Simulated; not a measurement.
A periodic model of zinc-blende AlN, O on a N site: The frame is taken from a snapshot of dynamics held at 150 K (mean kinetic temperature of the stretch 141 K), run with the CHGNet potential and a short-range wall. The name is that of the starting crystal, which the dynamics can distort; the cell is held at a set size, which can lie a per cent or two off the relaxed lattice, and any defect was built in by hand and is neutral. The stretch lasted under a few ps.

```yaml
crystal:
  lattice:
    - [8.91225, 0.00000, 0.00000]
    - [0.00000, 8.91225, 0.00000]
    - [0.00000, 0.00000, 8.91225]
  atoms:
    - { symbol: Al, position: [0.00852, 0.99501, 0.99353] }
    - { symbol: N, position: [0.13143, 0.12274, 0.37765] }
    - { symbol: Al, position: [0.99634, 0.24645, 0.24045] }
    - { symbol: N, position: [0.12682, 0.36603, 0.12314] }
    - { symbol: Al, position: [0.25241, 0.99549, 0.24805] }
    - { symbol: N, position: [0.37341, 0.12344, 0.12433] }
    - { symbol: Al, position: [0.25277, 0.24775, 0.99578] }
    - { symbol: N, position: [0.38180, 0.36840, 0.37800] }
    - { symbol: Al, position: [0.00365, 0.00343, 0.50184] }
    - { symbol: N, position: [0.12817, 0.12391, 0.86636] }
    - { symbol: Al, position: [0.00232, 0.26156, 0.74420] }
    - { symbol: N, position: [0.12438, 0.37436, 0.61630] }
    - { symbol: Al, position: [0.25381, 0.00359, 0.74973] }
    - { symbol: N, position: [0.37489, 0.12737, 0.62684] }
    - { symbol: Al, position: [0.24986, 0.24447, 0.49505] }
    - { symbol: N, position: [0.37152, 0.38564, 0.87743] }
    - { symbol: Al, position: [0.99380, 0.50040, 0.00137] }
    - { symbol: N, position: [0.13307, 0.62092, 0.36549] }
    - { symbol: Al, position: [0.01034, 0.75437, 0.25575] }
    - { symbol: N, position: [0.12515, 0.88118, 0.12152] }
    - { symbol: Al, position: [0.25419, 0.49291, 0.24424] }
    - { symbol: N, position: [0.37399, 0.62644, 0.12814] }
    - { symbol: Al, position: [0.24115, 0.74538, 0.99779] }
    - { symbol: N, position: [0.37661, 0.87255, 0.37586] }
    - { symbol: Al, position: [0.99781, 0.50141, 0.48749] }
    - { symbol: N, position: [0.11874, 0.61599, 0.87296] }
    - { symbol: Al, position: [0.99803, 0.74637, 0.74959] }
    - { symbol: N, position: [0.13111, 0.87463, 0.62404] }
    - { symbol: Al, position: [0.24147, 0.49572, 0.74647] }
    - { symbol: N, position: [0.37176, 0.62689, 0.62639] }
    - { symbol: Al, position: [0.24826, 0.75026, 0.50270] }
    - { symbol: N, position: [0.37033, 0.87382, 0.87522] }
    - { symbol: Al, position: [0.50062, 0.99631, 0.99481] }
    - { symbol: O, position: [0.62242, 0.12353, 0.37304] }
    - { symbol: Al, position: [0.50056, 0.25219, 0.24575] }
    - { symbol: N, position: [0.62730, 0.37681, 0.13187] }
    - { symbol: Al, position: [0.75999, 0.99375, 0.24802] }
    - { symbol: N, position: [0.87343, 0.11878, 0.11367] }
    - { symbol: Al, position: [0.74895, 0.24807, 0.99701] }
    - { symbol: N, position: [0.87401, 0.36708, 0.37336] }
    - { symbol: Al, position: [0.49298, 0.00011, 0.50576] }
    - { symbol: N, position: [0.62135, 0.12593, 0.87973] }
    - { symbol: Al, position: [0.49274, 0.25127, 0.75187] }
    - { symbol: N, position: [0.62426, 0.37176, 0.63121] }
    - { symbol: Al, position: [0.75305, 0.00332, 0.75568] }
    - { symbol: N, position: [0.87995, 0.12429, 0.62962] }
    - { symbol: Al, position: [0.75462, 0.25828, 0.51352] }
    - { symbol: N, position: [0.87199, 0.38261, 0.87439] }
    - { symbol: Al, position: [0.49898, 0.50500, 0.00087] }
    - { symbol: N, position: [0.62995, 0.63035, 0.37269] }
    - { symbol: Al, position: [0.50105, 0.74833, 0.25279] }
    - { symbol: N, position: [0.62640, 0.87994, 0.12901] }
    - { symbol: Al, position: [0.75423, 0.50542, 0.25547] }
    - { symbol: N, position: [0.87986, 0.63495, 0.13350] }
    - { symbol: Al, position: [0.74913, 0.75206, 0.00596] }
    - { symbol: N, position: [0.87360, 0.87269, 0.38236] }
    - { symbol: Al, position: [0.50294, 0.49966, 0.49827] }
    - { symbol: N, position: [0.62388, 0.63126, 0.87958] }
    - { symbol: Al, position: [0.49489, 0.74832, 0.75833] }
    - { symbol: N, position: [0.62043, 0.87406, 0.63108] }
    - { symbol: Al, position: [0.74496, 0.51050, 0.75408] }
    - { symbol: N, position: [0.86938, 0.62399, 0.62360] }
    - { symbol: Al, position: [0.74289, 0.75445, 0.49984] }
    - { symbol: N, position: [0.87306, 0.86949, 0.87493] }
```

Calculation: PBE, scalar-relativistic without spin-orbit coupling (plane waves to 420 eV, PAW). Sampling: a 2×2×2 Γ-centred mesh; Fermi-Dirac width 0.02 eV; collinear spin, started from a total moment of 1 μB (the moments died out).

Q: What static pressure (without the ions' kinetic part) does the frame have on this sampling and cutoff?

A: -5.86 GPa

Q: Which atoms bear the largest forces, and how large is the r.m.s. force component?

A: N2 (1.61 eV/Å along [-0.69, -0.22, -0.69]), Al1 (1.33 eV/Å along [-0.79, 0.48, -0.38]), N16 (1.27 eV/Å along [0.20, -0.93, -0.30]), Al11 (1.27 eV/Å along [-0.20, -0.72, 0.67]), N20 (1.23 eV/Å along [0.25, -0.85, 0.46]), N56 (1.22 eV/Å along [0.53, 0.75, -0.39]), N50 (1.21 eV/Å along [-0.61, -0.65, 0.45]), N18 (1.16 eV/Å along [-0.46, 0.25, 0.85]). The r.m.s. component is 0.50 eV/Å.
